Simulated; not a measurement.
This input is the reference run, HgSe in the zinc blende structure (space group F-43m, No. 216), computed with an electronic-structure code, r2SCAN, PAW, cutoff 500 eV, no spin-orbit coupling:

Input:
```yaml
crystal:
  lattice:
    - [0, 3.0917424264, 3.0917424264]
    - [3.0917424264, 0, 3.0917424264]
    - [3.0917424264, 3.0917424264, 0]
  atoms:
    - { symbol: Se, position: [0.25, 0.25, 0.25] }
    - { symbol: Hg, position: [0, 0, 0] }
basis: { ecutwfc: 500, ecutrho_ratio: 4, xc_grid: 4, fft_grid_basis: typed }
kpoints: { mp_grid: { grid: [9, 9, 9] } }
hamiltonian:
  xc: r2scan
  dispersion: none
  pseudopotentials: { kind: paw }
scf: { occupations: { method: fermi_dirac, width: 0.05 }, convergence: { dr2_threshold: 0.0000000002 } }
output: { forces: true, stress: true }
checkpoint: { write: state.ck, write_every: 1000 }
```

Question: Write the input for this change: uniaxial stress, 3 GPa tension along x; all other stress components relax to zero.

Answer: 
Input:
```yaml
crystal:
  lattice:
    - [0, 3.0917424264, 3.0917424264]
    - [3.0917424264, 0, 3.0917424264]
    - [3.0917424264, 3.0917424264, 0]
  atoms:
    - { symbol: Se, position: [0.25, 0.25, 0.25] }
    - { symbol: Hg, position: [0, 0, 0] }
basis: { ecutwfc: 500, ecutrho_ratio: 4, xc_grid: 4, fft_grid_basis: typed }
kpoints: { mp_grid: { grid: [9, 9, 9] } }
hamiltonian:
  xc: r2scan
  dispersion: none
  pseudopotentials: { kind: paw }
scf: { occupations: { method: fermi_dirac, width: 0.05 } }
relax: { f_tol: 0.005, max_steps: 50, cell: { stress_tol: 0.01, sigma_target: [-3, 0, 0, 0, 0, 0] } }
output: { forces: true, stress: true }
checkpoint: { write: state.ck, write_every: 1000 }
```
This is the input that was run.

A case with no gap was solved on a k-mesh chosen for an insulator, which is coarse for it. Load acts through the strain it causes; cell and atoms are relaxed under it. sigma_target is in GPa, compression positive, in the order xx, yy, zz, yz, xz, xy. Stability under load was not tested beyond the relaxation. All final runs are without spin polarisation.
